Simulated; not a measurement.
Input and output of a self-consistent single point for LuPt3 (P1, 4 atoms in the cell) (unnamed code).

Method of the run: PBEsol with spin-orbit coupling, PAW files made with PBE (plane waves; the unnamed code).

```xyz
4
Lattice="4.0458 0.0000 0.0000 0.0000 4.0458 0.0000 0.0000 0.0000 4.0458" Properties=species:S:1:pos:R:3 pbc="T T T"
Lu     0.0580    -0.0538     0.0842
Pt    -0.1403     2.0192     2.0747
Pt     2.0029     0.0381     1.9185
Pt     2.1252     2.0423    -0.0317
```

Reference input (self-consistent single point, DFT, PBEsol, plane waves, PAW files made with PBE): basis.ecutwfc = 30.9 Ry; kpoints.mp_grid.grid = 5 5 5; hamiltonian.xc = pbesol; hamiltonian.pseudopotentials = {kind: paw} (the program's default PAW files); scf.occupations.method = fermi_dirac; scf.occupations.width = 0.01 Ry. This run's input differs from it in these lines:

Unnamed-code input:
```diff
@@ -16,3 +16,6 @@
   xc: pbesol
-  pseudopotentials: { paw: { folder: ./paw }, kind: paw }
+  pseudopotentials: { paw: { folder: ./paw }, kind: paw_fr }
+magnetization:
+  noncollinear: true
+  spin_orbit: true
 scf:
```

Output (repeated stretches shortened):

```
SCF iter   1: F=—  HF=-51906.996693 eV  |F-HF|=—  |Δ(HF+E_count)|=         —  Δρ=2.81e-1  dr2=1.08e2  dr2_m=0.00e0 (ungated)  ethr=3.10e-3  |M|=0.00e0 ∫|m|=0.00e0 μB  |m|>n=0.0e0 m-floor=0.0e0 τ_xc=0.0e0  β_m=0.30  ⟨swp⟩=7.7  Hψ=31952  notcnv=0  defer=23
all-band conjugate gradients solve this SCF's bands
preconditioner: auto → Kerker (q_TF=auto, 2.810 Å⁻¹)
spin=Noncollinear: Kerker preconditioning applied to the charge; magnetization (m_x, m_y, m_z) channels mix plain (no charge-response kernel on spin).
   [... lines left out ...]
SCF iter  11: F=—  HF=-51890.823985 eV  |F-HF|=—  |Δ(HF+E_count)|=   3.13e-6  Δρ=2.28e-5  dr2=3.66e-7  dr2_m=0.00e0 (ungated)  ethr=2.25e-9  |M|=0.00e0 ∫|m|=0.00e0 μB  |m|>n=0.0e0 m-floor=0.0e0 τ_xc=0.0e0  β_m=0.79  ⟨swp⟩=3.3  Hψ=15189  notcnv=0  defer=186
SCF iter  12: F=-51890.823985 eV  HF=-51890.823985 eV  |F-HF|=2.08e-8  |Δ(HF+E_count)|=   3.30e-7  Δρ=7.40e-6  dr2=3.51e-8  dr2_m=0.00e0 (ungated)  ethr=1.27e-10  |M|=0.00e0 ∫|m|=0.00e0 μB  |m|>n=0.0e0 m-floor=0.0e0 τ_xc=0.0e0  ⟨swp⟩=16.6  Hψ=45531  notcnv=0
SCF 1 converged in 12 iterations: F = -51890.823985 eV  dr2 = 3.51e-8
Magnetization: |M| = 0.0000 μB,  M = (+0.0000, +0.0000, +0.0000) μB
Absolute magnetization: 0.0000 μB (∫|m|)
  site 0: m = (+0.0000, +0.0000, +0.0000) μB, |m| = 0.0000 μB  (R = 1.10 Å)
  site 1: m = (+0.0000, +0.0000, +0.0000) μB, |m| = 0.0000 μB  (R = 1.09 Å)
  site 2: m = (+0.0000, +0.0000, +0.0000) μB, |m| = 0.0000 μB  (R = 1.10 Å)
  site 3: m = (+0.0000, +0.0000, +0.0000) μB, |m| = 0.0000 μB  (R = 1.09 Å)
Free energy (F): -51890.823985 eV
Internal energy: -51890.689267 eV  (E = F + TS)
E sigma→0 (E₀):  -51890.756626 eV
Entropy (-TS):   -0.134718 eV (-33.679 meV/atom)
Fermi energy:    21.696023 eV
--- Forces (eV/Å), atoms counted from 1 ---
  atom   1  Lu    -0.22019915     0.57813838    -1.09681434
  atom   2  Pt     1.64045072    -0.03865267    -0.45615787
   [... lines left out ...]
  atom   4  Pt    -1.41612969    -0.27707062     0.21192736
--- Stress (GPa, compression-positive) ---
        1.313731       0.763418      -0.782437
        0.763418      -1.870752       0.099724
       -0.782437       0.099724       1.224278
  P = ⅓ Tr σ = 0.2224 GPa (2.224 kbar)
  The stress holds the Pulay correction. Without it, at fixed plane waves, as pw.x and ABINIT print it: P = -0.1292 GPa
```

The run converged in 12 iterations. Against the reference run the pressure goes from 0.77 to 0.22 GPa and the largest force goes from 1.776 to 1.703 eV/Å.

The starting cell comes from a database of computed structures (which also holds hypothetical and non-ambient phases and stackings), without a prior relaxation at this level. Its atoms were displaced at random from the sites of space group no. 221. Forces in this geometry exceed 1 eV/Å. The unnamed code's pressure includes its estimate of the finite-basis (Pulay) stress.

Cost on one core of a shared machine: roughly 90 s.
